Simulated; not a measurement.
Consider GaS (space group P6_3/mmc, No. 194; layered, stacked along the Cartesian z axis).

```
GaS
1.0
    3.57932     0.00000     0.00000
   -1.78966     3.09978     0.00000
    0.00000     0.00000    15.56521
Ga S
4 4
Cartesian
  0.00000   2.06652   2.67266
  1.78966   1.03326  10.45526
  1.78966   1.03326  12.89255
  0.00000   2.06652   5.10995
  0.00000   2.06652   9.38368
  1.78966   1.03326   1.60108
  1.78966   1.03326   6.18153
  0.00000   2.06652  13.96413
```

Calculations: r2SCAN+rVV10, PAW, 500 eV (no spin-orbit coupling).

Carriers are added at fixed cell with a uniform background; the Fermi–Dirac width is that of 300 K.

One change was made to it. Results:

The valley order (the lowest conduction-band minima on the path, energy above the VBM, named in the base's zone) goes from M (1/2, 0, 0) 1.86 eV; K (1/3, 1/3, 0) 2.00 eV; Γ 2.24 eV to M (1/2, 0, 0) 2.00 eV; Γ 2.11 eV; K (1/3, 1/3, 0) 2.45 eV; the largest internal atomic displacement is 0.063 Å; the Fermi level relative to the doped band's edge (positive inside the band; to 0.05 eV) amounts to +1.05 eV.

**Question.** What was done to the base?
A. holes 1.0×10^22 cm⁻³
B. electrons 7.0×10^21 cm⁻³
C. electrons 1.0×10^22 cm⁻³
D. holes 3.0×10^21 cm⁻³

**Answer.** A, holes 1.0×10^22 cm⁻³. For comparison, the Fermi level from band edge in the other runs: holes 3.0×10^21 cm⁻³ gives +0.70 eV; electrons 7.0×10^21 cm⁻³ gives +0.60 eV; electrons 1.0×10^22 cm⁻³ gives +0.75 eV.

Charged cell with a jellium background: band edges are those of the host's band count, energies are not comparable with the neutral cell, and many-body gap narrowing is missing. The levels and masses belong to the bands next to the band gap. No phonon test of stability was made.
